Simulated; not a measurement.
A geometry from early in the relaxation of the (100) surface of rock-salt TiC, Cr on all Ti sites of the top plane (bottom of the slab: a bare face, its two planes held).

```yaml
crystal:
  lattice:
    - [3.06391, 0.00000, 0.00000]
    - [0.00000, 3.06391, 0.00000]
    - [0.00000, 0.00000, 27.00000]
  atoms:
    - { symbol: C, position: [0.00000, 0.00000, 0.30173] }
    - { symbol: Ti, position: [0.50000, 0.50000, 0.30173] }
    - { symbol: C, position: [0.50000, 0.50000, 0.38197] }
    - { symbol: Ti, position: [0.00000, 0.00000, 0.38197] }
    - { symbol: C, position: [0.00000, 0.00000, 0.46185] }
    - { symbol: Ti, position: [0.50000, 0.50000, 0.46219] }
    - { symbol: C, position: [0.50000, 0.50000, 0.54245] }
    - { symbol: Ti, position: [0.00000, 0.00000, 0.54198] }
    - { symbol: C, position: [0.00000, 0.00000, 0.62180] }
    - { symbol: Ti, position: [0.50000, 0.50000, 0.62272] }
    - { symbol: C, position: [0.50000, 0.50000, 0.70085] }
    - { symbol: Cr, position: [0.00000, 0.00000, 0.69486] }
```

Model: 12-atom slab, 10.7 Å thick at the start with caps and adatoms (thin: gaps and levels are the slab's own), 12x12x1 mesh, Fermi-Dirac 0.1 eV, dipole correction, one frame; symmetry of the start imposed; spin-polarised, no spin-orbit, no U.

Task: Which of the free atoms feel forces over three tenths of the largest in PBE, and what are they? Held atoms (counted from 1): 1, 2, 3, 4.

Result: 

| atom | Fx (eV/Å) | Fy | Fz |
|---|---|---|---|
| Ti10 | 0.00 | 0.00 | -1.04 |
| C9 | 0.00 | 0.00 | 1.00 |
| Cr12 | 0.00 | 0.00 | -0.33 |
